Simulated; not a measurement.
Consider the energy of one form of CsPbI3 over another. The value is E(A) − E(B), in meV per atom.

A: CsPbI3 (Pnma), 20 atoms in the cell, k-point mesh 4×4×3 on the run's own vectors.
```xyz
20
Lattice="0.0000 0.0000 8.7234 9.1117 0.0000 0.0000 0.0000 12.6603 0.0000" Properties=species:S:1:pos:R:3 pbc="T T T"
Pb     0.0000     0.0000     0.0000
Pb     4.5558     0.0000     4.3617
Pb     4.5558     6.3302     4.3617
Pb     0.0000     6.3302     0.0000
Cs     3.9046     3.1651     0.2132
Cs     0.6512     9.4952     4.5749
Cs     8.4605     3.1651     4.1485
Cs     5.2070     9.4952     8.5102
I      4.6509     3.1651     5.0899
I      9.0166     9.4952     0.7282
I      0.0951     3.1651     7.9952
I      4.4607     9.4952     3.6335
I      1.8423     0.5107     2.6300
I      2.7135    12.1496     6.9917
I      6.3981     5.8195     1.7317
I      7.2694     6.8408     6.0934
I      7.2694    12.1496     6.0934
I      6.3981     0.5107     1.7317
I      2.7135     6.8408     6.9917
I      1.8423     5.8195     2.6300
```

B: CsPbI3 (Pnma), 20 atoms in the cell, k-point mesh 7×4×2 on the run's own vectors.
```xyz
20
Lattice="0.0000 -4.8900 0.0000 -10.8494 0.0000 0.0000 0.0000 0.0000 -18.2612" Properties=species:S:1:pos:R:3 pbc="T T T"
Pb    -3.6598    -1.2225   -10.2257
Pb    -1.7649    -3.6675    -1.0950
Pb    -9.0845    -1.2225   -17.1662
Pb    -7.1896    -3.6675    -8.0356
Cs    -4.6071    -3.6675   -15.0990
Cs    -0.8176    -1.2225    -5.9684
Cs   -10.0318    -3.6675   -12.2928
Cs    -6.2423    -1.2225    -3.1622
I     -5.7082    -3.6675   -11.1166
I    -10.5659    -1.2225    -1.9860
I     -0.2835    -3.6675   -16.2753
I     -5.1412    -1.2225    -7.1446
I     -2.2524    -1.2225   -13.0159
I     -3.1723    -3.6675    -3.8853
I     -7.6771    -1.2225   -14.3759
I     -8.5970    -3.6675    -5.2453
I     -1.7811    -3.6675    -9.0937
I     -3.6436    -1.2225   -18.2244
I     -7.2057    -3.6675    -0.0369
I     -9.0683    -1.2225    -9.1675
```

Computed with an electronic-structure code (plane waves, PAW), the program's default PAW set, cutoff 420 eV, 500 eV for r2SCAN. The structures are at rest with PBE; other levels are single points on them. HSE06 runs on coarser k-point meshes, mended by the PBE difference between the two meshes. Neutral cells; Fermi-Dirac smearing of at most 0.05 eV in the solids, energies taken to zero width. The lattices are those relaxed with PBE, so at other levels the solids can be strained, which adds to the spread. Larger cells are relaxed from a start prepared with the learned potential CHGNet, on a coarser mesh till forces fall under 0.03 eV/Å, which some starts already meet. A dispersion term (D3(BJ), or D4 for r2SCAN) was computed beside these levels and is taken off wherever the name lacks it. No zero-point or thermal terms. Cells are local rest points, mostly with their start's symmetry. Spin-orbit coupling is left out.

What value does PBE give?

11 meV/atom for A less B, so CsPbI3 (Pnma) (B) lies lower.

How does the value move with the functional?


```csv
Functional,value (meV/atom),less PBE
r2SCAN,15,4
HSE06,10,-1
```

The levels span 5 meV/atom, from HSE06 (10) to r2SCAN (15).

The program is a code for electronic structure.
